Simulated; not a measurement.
# Unnamed-code run on WO2F (C2/c, 8 atoms in the cell): self-consistent single point

Level of theory: PBEsol, PAW files made with PBE (plane waves; the unnamed code).

Input as run:

Unnamed-code input:
```yaml
crystal:
  lattice:
    - [4.83957500, -2.67728500, 0.00000000]
    - [4.83957500, 2.67728500, 0.00000000]
    - [-2.96844500, 0.00000000, 4.46548500]
  atoms:
    - { symbol: W, position_ang: [2.41978750, -1.33864250, 0.00000000] }
    - { symbol: W, position_ang: [0.93556500, 1.33864250, 2.23274250] }
    - { symbol: O, position_ang: [0.16161889, -0.02136473, 3.30236012] }
    - { symbol: O, position_ang: [6.54908611, 0.02136473, 1.16312488] }
    - { symbol: O, position_ang: [5.06486361, -0.02136473, 3.39586738] }
    - { symbol: O, position_ang: [1.64584139, 0.02136473, 1.06961762] }
    - { symbol: F, position_ang: [2.61324125, 1.24263506, 3.34911375] }
    - { symbol: F, position_ang: [4.09746375, -1.24263506, 1.11637125] }
kpoints:
  mp_grid: { grid: [4, 4, 4] }
hamiltonian:
  xc: pbesol
  pseudopotentials: { paw: { folder: ./paw }, kind: paw }
scf:
  occupations: { method: gaussian, width: 0.136 }
output:
  forces: true
  eigenvalues: true
  stress: true
```

The program printed (abridged):

```
WARN basis.ecutwfc = 420 eV, the default
WARN dft: RAYON_NUM_THREADS=1 ignored (pool sized by the plan → 1); use --threads N
Pseudopotentials: kind: paw
Pseudopotential: W, paw, valence charge 14
Pseudopotential: O, paw, valence charge 6
Pseudopotential: F, paw, valence charge 7
Crystal: 8 atoms, lattice volume = 115.718 Å³
Basis set: ecut = 420 eV, 2255 PW (Γ), exchange–correlation on 80×80×72 points (8 copies of the dense FFT grid, shifted against one another)
Bands: 41, of which v1, the nominal top of the filled ones, is band 33 counted from 1 (32 counted from 0)
Symmetry: 4 space group operations
Space group: C2/c (ITA 15), of the structure as read, at distance tolerance 4.9e-5 Å
k-points: 24 of 64
PAW frozen core: W, regenerated for the run's functional, and the local potential with it
PAW frozen core: O, regenerated for the run's functional, and the local potential with it
PAW frozen core: F, regenerated for the run's functional, and the local potential with it
Initial density: superposition of atomic densities (chi_scale 0.1, normalization cell, long waves kept (reshape's long-wave potential 0.01 eV rms))
Initial wavefunctions: pseudopotential atomic-orbital guess
Eigensolver: davidson
Functional: x = pbesol(κ = 0.804, μ = 0.12345679012345678), c = pbesol(β = 0.046)
SCF iter   1: F=—  HF=-24368.335857 eV  |F-HF|=—  |Δ(HF+E_count)|=         —  Δρ=1.55e-1  dr2=3.05e1  ethr=3.10e-3  ⟨swp⟩=5.0  Hψ=3637  notcnv=0
all-band conjugate gradients solve this SCF's bands
preconditioner: auto → LDOS
SCF iter   2: F=—  HF=-24363.740854 eV  |F-HF|=—  |Δ(HF+E_count)|=    4.60e0  Δρ=1.24e-1  dr2=9.32e0  ethr=3.10e-3  ⟨swp⟩=4.0  Hψ=2769  notcnv=0  defer=37
SCF iter   3: F=—  HF=-24361.444715 eV  |F-HF|=—  |Δ(HF+E_count)|=    2.30e0  Δρ=9.48e-3  dr2=6.14e-2  ethr=3.10e-3  ⟨swp⟩=2.5  Hψ=1945  notcnv=0  defer=41
SCF iter   4: F=—  HF=-24361.438577 eV  |F-HF|=—  |Δ(HF+E_count)|=   6.14e-3  Δρ=2.86e-3  dr2=6.67e-3  ethr=9.30e-5  ⟨swp⟩=2.0  Hψ=1600  notcnv=0  defer=41
SCF iter   5: F=—  HF=-24361.439537 eV  |F-HF|=—  |Δ(HF+E_count)|=   9.60e-4  Δρ=2.45e-3  dr2=4.38e-3  ethr=1.01e-5  ⟨swp⟩=2.0  Hψ=1560  notcnv=0  defer=41
SCF iter   6: F=—  HF=-24361.438386 eV  |F-HF|=—  |Δ(HF+E_count)|=   1.15e-3  Δρ=2.80e-4  dr2=5.75e-5  ethr=6.63e-6  ⟨swp⟩=2.0  Hψ=1423  notcnv=0  defer=41
SCF iter   7: F=—  HF=-24361.438400 eV  |F-HF|=—  |Δ(HF+E_count)|=   1.38e-5  Δρ=3.56e-5  dr2=7.84e-7  ethr=8.71e-8  ⟨swp⟩=2.0  Hψ=1511  notcnv=0  defer=41
SCF iter   8: F=-24361.438400 eV  HF=-24361.438400 eV  |F-HF|=5.82e-11  |Δ(HF+E_count)|=   5.66e-7  Δρ=3.62e-6  dr2=1.28e-8  ethr=1.52e-10  ⟨swp⟩=11.8  Hψ=4755  notcnv=0
SCF 1 converged in 8 iterations: F = -24361.438400 eV  dr2 = 1.28e-8
SCF converged after 8 iterations
Free energy (F): -24361.438400 eV
Harris-Foulkes:  -24361.438400 eV  (|F-HF|=5.82e-11)
Internal energy: -24361.421560 eV  (E = F + TS)
E sigma→0 (E₀):  -24361.429980 eV
Entropy (-TS):   -0.016840 eV (-2.105 meV/atom)
Fermi energy:    7.692380 eV
--- Per-component energies (eV) ---
  E_band       = -764.950965
  E_kinetic    = 1896.256114
  E_local      = -5946.725510  (includes V_loc(G=0)·N_el)
  E_nonlocal   = 341.887912
  E_hartree    = 2299.161184
  E_xc         = -957.488101
  E_vxc        = -1009.093068  (∫ρ·V_xc dr)
  E_paw        = -17925.775994  (= ΣΔE_a)
  E_vpaw       = -645.607816  (= ΣTr[D̂ρ^β])
  E_aug_tail   = 0.004746  (compensation charges beyond the density's cutoff)
  E_ewald      = -4069.411663
  E_core_change = 0.669752  (= ΣΔE_core)
  E_smearing   = -0.016840  (= −TS)
  E_closure    = 0.000000  (closes the sum)
  Σ components = -24361.438400   (vs F -24361.438400, Δ=0.00e0)
--- Forces (eV/Å), atoms counted from 1 ---
  atom   1  W     -0.00000000     0.00000000    -0.00000000
  atom   2  W     -0.00000000     0.00000000    -0.00000000
  atom   3  O      0.02511501     0.01087621     0.02861567
  atom   4  O     -0.02511501    -0.01087621    -0.02861567
  atom   5  O     -0.02511501     0.01087621    -0.02861567
  atom   6  O      0.02511501    -0.01087621     0.02861567
  atom   7  F      0.00000000     0.06263876     0.00000000
  atom   8  F      0.00000000    -0.06263876     0.00000000
  max |Σ_I F_I| component: 0.00e0 eV/Å
--- Stress (GPa, compression-positive) ---
       -2.340470       0.000000      -0.718236
        0.000000      -1.238522       0.000000
       -0.718236       0.000000      -1.815491
  P = ⅓ Tr σ = -1.7982 GPa (-17.982 kbar)
  The stress holds the Pulay correction. Without it, at fixed plane waves, as pw.x and ABINIT print it: P = -2.1946 GPa
--- Band table (eV; the first three rows and the last of 24) ---
  k-point 0: bands = ["-68.4471", "-68.4469", "-32.8384", "-32.7704", "-32.7563", "-32.7512", "-32.6816", "-32.6816", "-18.4840", "-17.8379", "-12.5740", "-12.0261", "-10.6835", "-10.6817", "-2.8324", "-1.4356", "-1.1335", "-0.6161", "-0.6130", [...]
  k-point 1: bands = ["-68.4471", "-68.4470", "-32.8280", "-32.7783", "-32.7456", "-32.7435", "-32.6928", "-32.6926", "-18.3929", "-17.9364", "-12.3466", "-11.8619", "-11.0272", "-10.9212", "-2.5202", "-0.8549", "-0.8471", "-0.5365", "-0.3722", [...]
  k-point 2: bands = ["-68.4470", "-68.4470", "-32.8029", "-32.8029", "-32.7195", "-32.7195", "-32.7187", "-32.7187", "-18.1683", "-18.1683", "-11.7419", "-11.7419", "-11.4275", "-11.4275", "-1.7259", "-1.7259", "0.0750", "0.0750", "0.1333", [...]
  k-point 23: bands = ["-68.4470", "-68.4470", "-32.8029", "-32.8029", "-32.7195", "-32.7195", "-32.7187", "-32.7187", "-18.1683", "-18.1683", "-11.7420", "-11.7420", "-11.4276", "-11.4276", "-1.7256", "-1.7256", "0.0794", "0.0794", "0.1361", [...]
```

The run converged in 8 iterations.

The starting cell comes from a database of computed structures (which also holds hypothetical and non-ambient phases and stackings), without a prior relaxation at this level. Spin-orbit coupling is off. Spin polarisation is off. The unnamed code's pressure includes its estimate of the finite-basis (Pulay) stress.
